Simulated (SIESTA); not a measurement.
**One base run on Mg (P6_3/mmc, 2 atoms in the cell) and variants with one or a few settings moved**

```
Mg
1.0
    3.20977     0.00000     0.00000
   -1.60488     2.77974     0.00000
    0.00000     0.00000     5.20238
Mg
2
Direct
  0.33333   0.66667   0.25000
  0.66667   0.33333   0.75000
```

Base run A: GGA PBE, numerical atomic orbitals TZP, PseudoDojo PBE standard norm-conserving potentials (rewritten from UPF to PSML) (SIESTA 5.4.2), self-consistent single point.

Its settings: XC.functional = GGA; XC.authors = PBE; potentials = PseudoDojo PBE standard; PAO.BasisSize = TZP; PAO.EnergyShift = 0.005 Ry; MeshCutoff = 300 Ry; kgrid.MonkhorstPack = 12 12 7; OccupationFunction = FD; ElectronicTemperature = 100 meV; MaxSCFIterations = 150; SCF.Mixer.Method = Pulay; SCF.Mixer.Weight = 0.2; SCF.Mixer.History = 6; SCF.DM.Tolerance = 1.0E-04.

The starting cell comes from a database of computed structures (which also holds hypothetical and non-ambient phases and stackings), without a prior relaxation at this level. Its lattice was rescaled by a random factor within 2.5 % of one. Values carry the incompleteness of an atom-centred basis.

ΔF is the free energy per atom less that of run A. A dash stands where there is no value to compare (another energy zero or no entropy term, no result, no spin, no clean gap, or a mesh too coarse for one). Absolute energies have different zeros for different potentials, functionals, Hubbard and dispersion terms and are not compared across them.

Run A gave: pressure (GPa) 1.57; k-points 516; basis size 20.

Runs:
- B: OccupationFunction: FD → MP; ElectronicTemperature: 100 meV → 50 meV; OccupationMPOrder: default → 0
- C: XC.authors: PBE → revPBE [GGA revPBE]
- D: XC.functional: GGA → LDA; XC.authors: PBE → CA; pseudopotentials: PseudoDojo PBE standard → PseudoDojo LDA standard [LDA CA]
- E: SCF.DM.Tolerance: 1.0E-04 → default; SCF.DM.Converge: default → false; SCF.H.Converge: default → false; SCF.FreeE.Converge: default → true; SCF.FreeE.Tolerance: default → 1.0E-01 eV
- F: MeshCutoff: 300 Ry → 525 Ry
- G: kgrid.MonkhorstPack: 12 12 7 → 11 11 6
- H: PAO.BasisSize: TZP → SZP
- I: PAO.EnergyShift: 0.005 Ry → 0.002 Ry

### Question
What does run F change against A?

### Answer
The free energy goes up by 10.7 meV/atom and the pressure goes from 1.57 to 1.44 GPa.

### Question
What does run B change against A?

### Answer
The free energy rises by 6.8 meV/atom and the pressure moves little (1.57 to 1.54 GPa).

### Question
What does run E change against A?

### Answer
The free energy rises by 11.2 meV/atom and the pressure goes from 1.57 to 2.29 GPa. Both shifts are convergence errors: with only a 0.1 eV test on the free energy, the run stops before the density is self-consistent.

| run | ΔF (meV/atom) | pressure (GPa) | k-points | basis size |
|---|---|---|---|---|
| A | 0.00 | 1.57 | 516 | 20 |
| B | 6.8 | 1.54 | 516 | 20 |
| C | – | 2.56 | 516 | 20 |
| D | – | -0.59 | 516 | 20 |
| E | 11.2 | 2.29 | 516 | 20 |
| F | 10.7 | 1.44 | 516 | 20 |
| G | -7.0 | 1.49 | 369 | 20 |
| H | – | 2.50 | 516 | 16 |
| I | -146.2 | 1.19 | 516 | 20 |
